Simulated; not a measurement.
Cell and atoms of liquid or glassy (it is in mid-quench) Si24O48Al: The frame is taken from the quench, at a set temperature of 2537 K (mean kinetic temperature of the ramp that ends there 2532 K), run with the CHGNet potential and a short-range wall. O atoms were pushed apart under 1.9 Å during the dynamics, to hinder bonds among them. The volume is set by the preparation, not predicted. It is a model cell: composition and starting density were chosen by hand, and all elements were melted together. Formal charges leave 3 electrons over. Levels lie close to the Fermi energy in this frame, and no moments were tried. The stretch lasted under a few ps.

```xyz
73
Lattice="10.3112 0.0000 0.0000 0.0000 10.3112 0.0000 0.0000 0.0000 10.3112" Properties=species:S:1:pos:R:3 pbc="T T T"
Si     8.4188     0.2261     8.4964
Si     8.9906     1.8418     3.6932
Si     9.0376     9.4266     4.9186
Si     5.5961     5.0139     2.9124
Si     5.6242     8.1810     8.5047
Si     1.6928     0.4007     4.0763
Si     6.9640     9.1811     6.5302
Si     1.0904     1.8844     9.1215
Si     9.0546     8.7337     2.0830
Si     6.7804     7.2137     0.9976
Si     8.7682     5.1368     0.3378
Si     3.4024     2.3846     5.3895
Si     2.0207     0.3994     7.0529
Si     5.8270     4.4565     5.8722
Si     2.8818     5.9467     3.7703
Si     3.4598     9.2906     9.7187
Si     9.4913     0.7708     0.3304
Si    10.2233     5.3531     3.3352
Si     2.0176     8.3749     2.1405
Si     3.1102     5.3244     6.6980
Si     4.6532     1.5008     9.8016
Si     0.5851     4.6369     8.4117
Si     9.0263     4.2851     5.5960
Si     7.1353     2.9706     1.2758
O      0.1922     7.5465     1.9314
O      5.6899     1.7757     8.6458
O      7.5467     8.5794     1.5233
O      9.3397     9.5551     9.3055
O      9.8790     5.1409     9.4120
O      5.9241     5.2464     4.5298
O      4.8050     5.1313     6.9432
O      5.2293     2.7672     5.8249
O      1.4333     5.3467     3.8398
O      9.4983     8.3841     3.8353
O      0.7655     1.5562     0.4916
O      7.3910     4.3368     5.7559
O      5.5537     0.1012     6.1254
O      5.6386     7.8809     6.9408
O      3.0303     6.4933     5.4064
O      9.0450     3.1673     4.5720
O     10.0051     4.3934     6.9430
O      3.1180     1.4209     3.9789
O      3.2557     1.5500     6.8077
O      0.7151     0.9579     7.8657
O      2.7193     3.8943     5.7409
O      6.3077     3.6876     2.3792
O      6.0512     7.2627     9.9849
O      1.4326     3.4590     8.8752
O      7.9593     8.6312     5.5267
O      0.5018     1.6033     4.0844
O      5.8783     6.6816     2.2443
O      4.0770     7.8743     8.9596
O      8.4814     2.5058     2.2822
O      5.8961     2.1512     0.5183
O      9.6480     4.8576     1.7256
O      9.3836     5.6860     4.6287
O      3.1413     7.1006     2.5817
O      1.8082     5.7452     7.8998
O      4.2801     0.0208     0.2638
O      2.8034     9.7130     8.0868
O      6.9284     9.3741     8.1554
O      1.8787     9.6970     2.9725
O      3.2463     2.1509     9.7330
O      1.8409     9.6813     5.5828
O      8.0618     6.4690     0.4067
O      2.3153     8.7412     0.5944
O      9.5312     0.0816     1.7409
O      7.7200     4.0380     0.0503
O      3.8565     4.7352     2.9119
O      8.5709     0.4008     4.2333
O      8.3003     0.6917     6.9632
O      8.8254     1.7079     9.5138
Al     5.5021     1.4787     6.9918
```

The numbers are results of PBE, scalar-relativistic without spin-orbit coupling (plane waves to 420 eV, PAW), not measurements. Sampling: the zone centre alone; Fermi-Dirac width 0.1 eV; no spin polarisation, though the count of electrons is odd. One k-point is coarse where levels lie close to the Fermi energy, as here: forces can move by some tenths of an eV/Å on a denser mesh.

Question: What static pressure (without the ions' kinetic part) does the frame have on this sampling and cutoff?

Answer: 0.83 GPa

Question: Give the DFT forces beside those of the CHGNet potential, and the mean absolute difference of the components.

Answer: 
```
atom     Fx     Fy     Fz  Fx CHGNet  Fy CHGNet  Fz CHGNet
----  -----  -----  -----  ---------  ---------  ---------
Si1   -1.28   1.76  -1.79      -1.21       1.70      -2.14
Si2    4.21  -0.63  -0.21       3.66       0.38      -0.53
Si3    8.77   1.76   0.54       6.44       1.30      -0.84
Si4   -3.29   2.95   1.09      -3.05       2.79       1.50
Si5   -0.13  -2.70   2.47      -0.30      -3.17       2.97
Si6   -0.31   3.77   5.24      -0.09       4.06       5.06
Si7   -8.81   3.20   0.97      -8.52       2.81       1.48
Si8    3.37   1.87   5.12       3.83       1.70       4.99
Si9    4.37  -1.41   2.70       4.29      -1.22       2.45
Si10   0.94   0.28   2.53       0.79       0.13       2.53
Si11   5.35  -1.14   0.07       4.93      -1.06      -0.12
Si12   0.34   1.39  -1.13       0.38       1.25      -0.94
Si13   2.27  -4.32  -1.92       2.64      -3.90      -1.01
Si14  -0.92  -1.35   0.88      -0.58      -1.39       0.58
Si15   3.52   0.24  -0.33       3.24       0.14      -0.33
Si16  -4.06  -3.69  -2.16      -3.60      -3.77      -2.40
Si17   3.69  -0.35  -0.99       3.76      -0.31      -1.82
Si18  -0.15   0.97  -4.53      -0.44       0.69      -4.89
Si19  -1.28  -4.26  -2.53      -0.87      -4.50      -2.72
Si20  -1.54   0.94  -1.34      -1.91       1.09      -1.05
Si21   1.38   1.21   3.92       1.09       1.56       3.98
Si22   0.61   3.72  -6.33       0.92       3.61      -6.29
Si23  -0.24   4.51   3.99      -0.68       4.40       3.63
Si24  -0.07  -1.69  -3.76      -0.43      -1.50      -3.72
O25    1.11   1.94  -0.70       0.99       2.02      -0.86
O26    0.61  -0.80  -3.23       0.58      -1.07      -3.62
O27    0.27   0.78   0.63       0.72       0.81       0.81
O28    1.03   0.74   2.78       0.90       1.00       2.90
O29   -2.71   1.57   3.00      -2.78       1.45       3.22
O30   -2.56   1.78  -4.69      -3.01       1.81      -5.03
O31   -1.21  -0.01   0.70      -1.06      -0.34       0.57
O32   -1.06   1.72  -1.42      -1.20       1.93      -1.31
O33   -2.43  -1.20  -1.28      -2.19      -1.05      -1.50
O34   -0.70   0.19  -4.45      -0.42       0.99      -3.12
O35   -1.80  -0.96  -3.49      -1.60      -0.77      -3.36
O36    3.03  -0.98   4.02       3.19      -1.13       4.45
O37    3.34  -4.04  -0.94       3.19      -3.72      -1.20
O38    2.61   0.38  -1.45       2.97       0.35      -1.88
O39    0.49  -1.77  -0.46       0.69      -1.80      -0.64
O40    0.43  -2.65  -1.59       0.71      -2.53      -1.38
O41   -0.75  -0.69  -0.70      -0.88      -0.78      -0.78
O42   -0.36   1.20   2.91      -0.38       1.11       3.04
O43   -0.79  -0.31  -0.56      -0.90      -0.36      -0.82
O44   -0.01   0.64  -0.69      -0.03       0.65      -0.87
O45    0.82  -0.71   0.32       0.97      -0.80       0.31
O46   -1.24   2.64   2.27      -1.24       2.87       2.30
O47   -2.17   2.42  -5.46      -2.05       2.80      -5.86
O48    0.44  -3.93   0.54       0.10      -3.88       0.46
O49   -5.34  -5.66   2.30      -4.08      -4.39       1.96
O50   -0.53  -1.45  -1.32      -0.20      -2.02      -1.17
O51    0.48  -3.52   0.65       0.63      -3.56       0.56
O52   -0.93   2.55   1.17      -1.08       3.36       1.53
O53   -1.23  -1.36  -1.43      -1.11      -1.83      -1.61
O54    1.00  -0.18   2.25       1.30      -0.46       2.36
O55    1.09   0.51   3.15       1.34       0.70       3.52
O56   -1.28  -1.20   1.33      -1.38      -1.13       1.37
O57   -2.83   2.39   0.86      -3.21       2.85       0.95
O58    1.83  -1.51  -1.75       2.04      -1.71      -1.98
O59    2.08   0.61  -0.82       2.14       0.50      -0.99
O60    0.08   0.57   2.68      -0.17       0.73       2.39
O61    0.93   0.23   3.72       0.74       0.53       3.74
O62    0.34  -1.85  -2.33       0.27      -1.94      -2.10
O63   -2.47   0.05  -1.02      -2.84      -0.13      -1.13
O64   -0.23   4.41   0.47      -0.70       4.62       0.40
O65    0.44   2.17   0.74       0.86       1.96       0.86
O66    1.21   0.50  -1.58       0.84       0.38      -1.41
O67   -1.28  -3.33   1.85      -1.49      -3.33       1.94
O68   -2.42  -3.74   1.61      -2.20      -3.80       1.68
O69    1.62   1.54   1.65       1.63       1.52       1.74
O70   -3.44   4.38  -2.40      -2.63       2.91      -1.46
O71   -0.71  -0.91   0.33      -0.74      -1.50       0.36
O72   -1.47  -0.66  -1.32      -1.59      -1.34      -0.79
Al73  -0.06   0.45   0.68       0.06       0.72       1.07
```
(forces in eV/Å)
Mean absolute difference 0.265 eV/Å against an r.m.s. DFT component of 2.39 eV/Å.
